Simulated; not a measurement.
Consider Sr in the fcc (Cu type) structure (space group Fm-3m, No. 225; a = 6.0289 Å). Axes: x, y, z lie along the cube axes.

All numbers come from PBE (PAW; 420 eV plane waves; no spin-orbit coupling).

For the base:

| Property | Result |
|---|---|
| Band gap | zero |
| Shortest interatomic distance | 4.263 Å |

The change: tensor shear ε_xy = +1.14 % (engineering shear γ = 0.0228), atoms relaxed at fixed cell.

Task: Predict the new energy relative to the base.

Result: The energy grows by 0.9 meV/atom.

Task: How does this affect the band gap?

Result: The band gap remains zero.

Task: What does the calculation give for the shortest interatomic distance after the change?

Result: The shortest interatomic distance decreases by 0.049 Å (4.263 Å → 4.214 Å).

The cells carry an imposed strain or load. No phonon test of stability was made.
